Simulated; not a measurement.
Start from Cd in the hcp (Mg type) structure (space group P6_3/mmc, No. 194; a metal, with its close-packed planes normal to the Cartesian z axis).

```yaml
crystal:
  lattice:
    - [2.96202, 0.00000, 0.00000]
    - [-1.48101, 2.56519, 0.00000]
    - [0.00000, 0.00000, 5.79795]
  atoms:
    - { symbol: Cd, position: [0.33333, 0.66667, 0.75000] }
    - { symbol: Cd, position: [0.66667, 0.33333, 0.25000] }
```

Cartesian axes are those of the cell as printed.

Computed with an electronic-structure code, r2SCAN, PAW, cutoff 500 eV, no spin-orbit coupling.

Before the change:

The shortest interatomic distance is 2.962 Å and the band gap is zero.

It is then changed as follows: a free-standing slab of 4 layers (4 atoms, 1 a layer) is cut normal to the z axis, with 15 Å of vacuum and the in-plane cell held at bulk.

Task: What happens to the excess energy per area of both faces?

Result: The excess energy per area of both faces (slab less bulk energy over the cell's area: twice a surface energy) comes out as 0.6 J/m² (uncertain by up to 0.08 J/m²).

Task: What happens to the change of the spacing d23 from its bulk value of 2.899 Å?

Result: The change of the spacing d23 from its bulk value of 2.899 Å amounts to -5.1 %.

Task: How does this affect the change of the spacing d12 from its bulk value of 2.899 Å?

Result: The change of the spacing d12 from its bulk value of 2.899 Å amounts to -2.5 %.

Task: Estimate the effect on the shortest interatomic distance.

Result: The shortest interatomic distance remains 2.962 Å.

Task: What happens to the band gap?

Result: The band gap remains zero.

Slab and bulk use different k-meshes, which limits the precision of the excess energy. Whether these cells are dynamically stable was not tested. No dispersion term is included.
